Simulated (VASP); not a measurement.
Be2C: band gap against strain

Be2C (antifluorite, Fm-3m, 6.761 Å³/atom and stress up to 0.18 GPa in the relaxed cell, cube axes along x, y and z) under an equal strain ε along x and y, with z held. PBE in VASP (plane waves, PAW), 600 eV, 12×12×12 Γ-centred mesh, Gaussian smearing 0.05 eV; ions are relaxed, or left where forces stay under 0.02 eV/Å, within the symmetry of each cell. Gaps are the smallest on the run's k-mesh, which can miss an edge that lies off it, without spin-orbit coupling; in all rows the valence edge lies at Γ and the conduction edge at about 1.5 Å⁻¹ from Γ.

Here s stands for strain and Eg for gap.

| strain (%) | gap (eV) |
|---|---|
| 0.00 | 1.16 |
| 0.50 | 1.08 |
| 1.00 | 1.01 |
| 1.50 | 0.93 |
| 3.00 | ? |

Using a straight line, estimate the missing Eg at s = 3.00 from the other rows, showing the fit.

Means: s 0.75000, Eg 1.045. About the means, the sum of products is -0.19000 and the sum of squares of s is 1.2500; the slope is their ratio. Least squares gives Eg = 1.159 - 0.1520·s. Residuals (row less fit): 0.001, -0.003, 0.003, -0.001; standard error 0.003 (degrees of freedom: 2). Over these rows the gap moves by -15.2 ± 0.3 eV per unit strain. At the withheld row, Eg = 1.159 - 0.1520 × 3.0 = 0.703 eV. The calculation gives 0.72 eV, 0.017 eV above the prediction (3.9 % of the range of Eg in the table). The row lies outside the fitted rows, so this is an extrapolation. The scatter of the fitted rows lies at the last printed digit.

Rows are the converged runs of the series near zero and its far end, less any whose ions stayed unrelaxed beside relaxed ones; series whose fitted rows scatter by over a few per cent of the range, as at a crossing or softening among them, aren't shown in this form. Most that stay on the fit to the last digits aren't either.
